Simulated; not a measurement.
## W, response to strain

Start from W in the bcc (W type) structure (space group Im-3m, No. 229; relaxed with 0.1 eV smearing).

```
W
1.0
   -1.59190     1.59190     1.59190
    1.59190    -1.59190     1.59190
    1.59190     1.59190    -1.59190
W
1
Cartesian
  0.00000   0.00000   0.00000
```

Cartesian axes are those of the cell as printed.

Strains are applied to the cell and any free atomic positions relax.

The values are results of PBE (PAW, no spin-orbit coupling), not measurements.

Notes on the quantities. pressure: mean of the normal stresses, compression positive; energy relative to the base: free energy F.

```
variant                         shortest interatomic distance  pressure  energy relative to the base
------------------------------  -----------------------------  --------  ---------------------------
base                                               5.210 bohr   0.0 GPa                   0 meV/atom
uniaxial strain ε_zz = −3.00 %                     5.159 bohr  10.0 GPa                 +25 meV/atom
uniaxial strain ε_zz = −2.50 %                     5.167 bohr   8.2 GPa                 +17 meV/atom
uniaxial strain ε_zz = −1.50 %                     5.185 bohr   4.8 GPa                +6.0 meV/atom
uniaxial strain ε_zz = −1.00 %                     5.193 bohr   3.1 GPa                +2.6 meV/atom
uniaxial strain ε_zz = −0.50 %                     5.202 bohr   1.5 GPa                +0.6 meV/atom
uniaxial strain ε_zz = +0.50 %                     5.219 bohr  -1.5 GPa                +0.6 meV/atom
uniaxial strain ε_zz = +1.00 %                     5.228 bohr  -2.9 GPa                +2.5 meV/atom
uniaxial strain ε_zz = +1.50 %                     5.237 bohr  -4.3 GPa                +5.6 meV/atom
uniaxial strain ε_zz = +2.00 %                     5.245 bohr  -5.7 GPa                +9.8 meV/atom
```

Whether these cells are dynamically stable was not tested. All final runs are without spin polarisation.
